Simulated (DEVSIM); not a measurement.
Device: TiN/Al2O3/SiO2/n-Si capacitor, at 300 K.

```csv
layer (left to right),material,thickness (nm),Nd (cm⁻³)
1,Al2O3,13.0,-
2,SiO2,0.500,-
3,Si,1400,1.6e17
```

Metal gate on the left, work function 4.7 eV. Fixed charge at the semiconductor interface 0 cm⁻² (in units of +e); no interface traps.

This is a model device: material constants are rounded textbook-type values typed into the input, and sizes, dopings and lifetimes were drawn at random. Values at 300 K; Nc and Nv go as T^1.5, mobilities as T to minus their exponent, the gap by Varshni's rule with the affinity fixed.

```
parameter         Al2O3  SiO2        Si
----------------  -----  ----  --------
gap (eV)            6.8     9     1.124
affinity (eV)      1.35   0.9      4.05
permittivity          9   3.9      11.7
Nc (cm⁻³)             -     -   2.86e19
Nv (cm⁻³)             -     -    3.1e19
Varshni α (eV/K)      -     -  0.000473
Varshni β (K)         -     -       636
```

Simulated with DEVSIM: 1D Poisson equation in equilibrium, Boltzmann statistics, complete ionisation; no quantum confinement or tunnelling. Metal contacts follow the ideal Schottky-Mott rule: no Fermi-level pinning, no interface dipoles.

The temperature was swept, all else fixed.

```
temperature (K)  flat-band voltage (V)  minimum of the low-frequency capacitance (μF/cm²)  threshold voltage (band bending 2φF) (V)
---------------  ---------------------  -------------------------------------------------  ----------------------------------------
250                               0.54                                              0.107                                     -0.77
300                               0.52                                              0.111                                     -0.72
350                               0.49                                              0.117                                     -0.66
400                               0.46                                              0.125                                     -0.59
450                               0.43                                              0.135                                     -0.53
500                               0.39                                              0.146                                     -0.46
```

From the first row to the last the flat-band voltage goes from 0.54 to 0.39. From the first row to the last the minimum of the low-frequency capacitance goes from 0.107 to 0.146.
